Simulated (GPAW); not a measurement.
Band structure of P (P1, 4 atoms in the cell).

```xyz
4
Lattice="1.6550 -5.2400 0.0000 1.6550 5.2400 0.0000 0.0000 0.0000 4.3800" Properties=species:S:1:pos:R:3 pbc="T T T"
P      1.6511     4.1904     4.0201
P      1.6508     1.0751     1.8010
P      1.6295    -1.0735     2.5628
P      1.6886    -4.1919     0.3761
```

Level of theory: PBE, GPAW PAW datasets PBE (gpaw-data 1.0.1) (plane waves; GPAW).

Settings: mode = pw; ecut = 600 eV; xc = PBE; kpts = 5 5 4; mesh shift (steps) = 0 0 0; occupations.name = fermi-dirac; occupations.width = 0.02 eV; nbands = -6; convergence.forces = 0.001 eV/Å; convergence.bands = -4; symmetry.symmorphic = false; symmetry.tolerance = 0.0005; maxiter = 120; bandpath_npoints = 40.

The starting cell has typed, rounded lattice constants, without a prior relaxation at this level. Its atoms were displaced at random from the sites of space group no. 64.

Problem. Predict the gap along the standard path and the places of the band edges.

Solution. The gap along the path is 0.04 eV, direct at a point between Y and X1 to within 0.01 eV.

Levels in eV from the top of the valence band on the SCF mesh, bands 7 to 14:
```tsv
point	7	8	9	10	11	12	13	14
Γ	-4.40	-3.00	-2.94	-1.45	0.41	0.76	1.56	2.95
X	-3.85	-3.50	-2.95	-2.46	0.69	0.72	1.03	1.88
S	-3.56	-3.43	-2.90	-2.73	0.66	0.69	1.13	1.23
R	-5.64	-5.59	-2.10	-2.00	1.34	1.42	3.83	3.88
A	-4.93	-4.82	-2.03	-1.98	1.56	1.69	3.48	3.69
Z	-3.67	-3.46	-1.49	-1.45	1.10	1.21	2.44	2.64
Y	-4.56	-2.68	-1.66	-0.16	0.16	0.37	1.92	2.76
X1	-3.85	-3.50	-2.95	-2.46	0.69	0.72	1.03	1.88
A1	-4.93	-4.82	-2.03	-1.98	1.56	1.69	3.48	3.69
T	-2.82	-2.62	-1.89	-1.82	1.08	1.18	2.44	2.49
```
